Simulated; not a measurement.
The parent structure is HfN in the rock salt structure (space group Fm-3m, No. 225; relaxed with 0.1 eV smearing).

```xyz
2
Lattice="0.0000 2.2741 2.2741 2.2741 0.0000 2.2741 2.2741 2.2741 0.0000" Properties=species:S:1:pos:R:3 pbc="T T T"
N      0.0000     0.0000     0.0000
Hf     2.2741     2.2741     2.2741
```

Cartesian axes are those of the cell as printed.

Calculations: unnamed code, PBE, PAW, cutoff 420 eV, no SOC, earlier PAW set.

One thing is altered: uniaxial strain ε_xx = −2.66 %, all other strain components held at zero; the atoms relax in the strained cell.

Question: Predict the stress tensor and what it implies for the stiffness.

Answer: Stress of the strained cell less that of the base (GPa, compression positive):
```
   17.8     0.0     0.0
    0.0     3.1     0.0
    0.0     0.0     3.1
```

Then −Δσ_ii/ε with ε = -0.0266 gives secant stiffness values (nonlinear terms included at this strain): C11 ≈ 671 GPa, C12 ≈ 115 GPa and C13 ≈ 115 GPa.

As a check, the harmonic strain energy −½ V₀ Δσ:ε is 17 meV/atom; the computed energy rise is 17 meV/atom.

Whether these cells are dynamically stable was not tested. All final runs are without spin polarisation.
